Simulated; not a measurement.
This concerns the formation energy of the Na12C36 stack from the listed crystals, divided by the area of its two outer faces. It includes the two buried C–Na interfaces and any strain, so it isn't the surface energy of either crystal. Reaction: 36 C (graphite) + 12 Na (bcc) → cell A.

Cell A: a stack of composition Na12C36 on the in-plane vectors of C (graphite, P6₃/mmc) (0001), but not a cut of that crystal, 48 atoms, hexagonal cell of 7.39 Å (47.4 Å²), symmetry P-3m1 within 0.02 Å, 11.8 Å thick under 14 Å of vacuum, so it may be strained; planes from bottom to top: C18 | Na4 × 3 | C18, in three parts with no bond between them, 3.1 Å apart at the widest; a model cell; spin state with PBE: run without spin, k-point mesh 6×6×1.
```
CELL_PARAMETERS angstrom
      7.39497     0.00000     0.00000
     -3.69749     6.40423     0.00000
      0.00000     0.00000    25.82724
ATOMIC_POSITIONS crystal
  C  0.11111 0.22221 0.27141
  C  0.22221 0.11111 0.27141
  C  0.11114 0.55557 0.27133
  C  0.22221 0.44441 0.27133
  C  0.11111 0.88889 0.27141
  C  0.22221 0.77779 0.27133
  C  0.44441 0.22221 0.27133
  C  0.55557 0.11114 0.27134
  C  0.44443 0.55557 0.27133
  C  0.55557 0.44443 0.27134
  C  0.44443 0.88886 0.27133
  C  0.55559 0.77779 0.27133
  C  0.77779 0.22221 0.27133
  C  0.88889 0.11111 0.27141
  C  0.77779 0.55559 0.27133
  C  0.88886 0.44443 0.27134
  C  0.77779 0.88889 0.27141
  C  0.88889 0.77779 0.27141
  Na 0.00000 0.00000 0.39157
  Na 0.16667 0.33333 0.50000
  Na 0.33330 0.16665 0.60630
  Na 0.00003 0.50001 0.39370
  Na 0.16667 0.83333 0.50000
  Na 0.33333 0.66667 0.60843
  Na 0.49999 0.99997 0.39370
  Na 0.66667 0.33333 0.50000
  Na 0.83335 0.16665 0.60630
  Na 0.49999 0.50001 0.39370
  Na 0.66667 0.83333 0.50000
  Na 0.83335 0.66670 0.60630
  C  0.11113 0.22225 0.72867
  C  0.22219 0.11110 0.72867
  C  0.11112 0.55556 0.72859
  C  0.22223 0.44445 0.72859
  C  0.11113 0.88887 0.72867
  C  0.22223 0.77777 0.72859
  C  0.44448 0.22224 0.72866
  C  0.55554 0.11108 0.72867
  C  0.44444 0.55556 0.72859
  C  0.55554 0.44446 0.72867
  C  0.44444 0.88888 0.72859
  C  0.55555 0.77777 0.72859
  C  0.77776 0.22224 0.72866
  C  0.88890 0.11110 0.72867
  C  0.77776 0.55552 0.72866
  C  0.88892 0.44446 0.72867
  C  0.77775 0.88887 0.72867
  C  0.88890 0.77781 0.72867
```

Reference: C (graphite, P6₃/mmc), 36 atoms in the cell, the relaxed perfect crystal repeated, atoms not moved again, k-point mesh 6×6×5 on the run's own vectors.

Reference: Na (bcc, Im-3m), 1 atom in the cell, k-point mesh 20×20×20 on the run's own vectors. Conventional cell: a = 4.0833 Å, b = 4.0833 Å, c = 4.0833 Å, α = 90.00°, β = 90.00°, γ = 90.00°.

All numbers come from an electronic-structure code, plane waves with PAW, the program's default PAW set, cutoff 420 eV, 500 eV for r2SCAN. The structures are at rest with PBE+D3(BJ), within the held lattices; other levels are single points on them. Neutral cells; Fermi-Dirac smearing of at most 0.10 eV in the solids, energies taken to zero width. The lattices are those relaxed with PBE+D3(BJ) or held as stated, so at other levels the solids can be strained, which adds to the spread. Larger cells are relaxed from a start prepared with the learned potential CHGNet, on a coarser mesh till forces fall under 0.03 eV/Å, which some starts already meet. A dispersion term was computed with PBE (D3(BJ)) and r2SCAN (D4) and is taken off where the name lacks it; LDA and PBEsol were run without one. Static lattices, no vibrational contributions. No structure search was made; lower ones may exist. No correction for cell size. Cell A has symmetry P-3m1 within 0.02 Å and got no random move, so less symmetric positions, which may lie lower, weren't tried.

Levels: PBE, PBE+D3(BJ), LDA, PBEsol, r2SCAN, r2SCAN+D4.

Task: At which levels does the right-hand side lie lower?

Result: too close to call: PBE (0.04); uphill: PBE+D3(BJ) (0.32), LDA (0.13), PBEsol (0.08), r2SCAN (0.14), r2SCAN+D4 (0.33) (values in J/m²; within 0.05 J/m² of zero counts as too close to call). The levels shown span 0.29 J/m², from PBE (0.04) to r2SCAN+D4 (0.33).
